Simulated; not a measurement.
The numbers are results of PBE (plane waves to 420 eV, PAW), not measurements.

Plane-averaged electrostatic potential energy along the normal, in eV from the Fermi level, for a constructed model of the (110) surface of bcc W, p(2x2) surface alloy, In on one W site of the top plane (bottom of the slab: a bare face, its two planes held):

```tsv
z (Å)	V (eV)
3.72	4.87
4.01	4.87
4.30	4.87
4.58	4.86
4.87	4.85
5.16	4.82
5.44	4.77
5.73	4.66
6.02	4.45
6.30	4.01
6.59	3.15
6.88	1.46
7.16	-1.90
7.45	-8.61
7.73	-16.36
8.02	-21.06
8.31	-20.55
8.59	-15.10
8.88	-7.45
9.17	-2.76
9.45	-3.79
9.74	-10.21
10.03	-17.79
10.31	-21.88
10.60	-20.55
10.89	-14.41
11.17	-6.73
11.46	-2.75
11.74	-4.47
12.03	-11.28
12.32	-18.52
12.60	-21.92
12.89	-19.86
13.18	-13.28
13.46	-5.80
13.75	-2.62
14.04	-5.22
14.32	-12.46
14.61	-19.31
14.90	-21.89
15.18	-19.00
15.47	-11.98
15.76	-4.84
16.04	-2.47
16.33	-5.74
16.61	-13.24
16.90	-19.81
17.19	-21.84
17.47	-18.41
17.76	-11.17
18.05	-4.46
18.33	-3.04
18.62	-7.00
18.91	-12.75
19.19	-16.77
19.48	-17.41
19.77	-14.11
20.05	-8.60
20.34	-4.04
20.63	-0.88
20.91	1.68
21.20	3.18
21.48	3.87
21.77	4.20
22.06	4.37
22.34	4.45
22.63	4.49
22.92	4.51
23.20	4.52
23.49	4.52
23.78	4.52
24.06	4.52
24.35	4.52
```

Model: 24-atom slab, 11.2 Å thick at the start, 7x7x1 mesh, Fermi-Dirac 0.1 eV, dipole correction, 8 atoms held, the rest relaxed; start symmetry kept, larger cells not searched; no spin, no spin-orbit, no U. It is one candidate, not shown to be the stable structure of the face.

Task: The surface cell has an area of 28.68 Å². What dipole along the normal does the step between the two vacuum levels imply?

Result: the top vacuum level lies 0.35 eV below the bottom one; p = −ε₀ A ΔV (ε₀ = 0.005526 e/(V·Å)) gives 0.06 e·Å a cell.
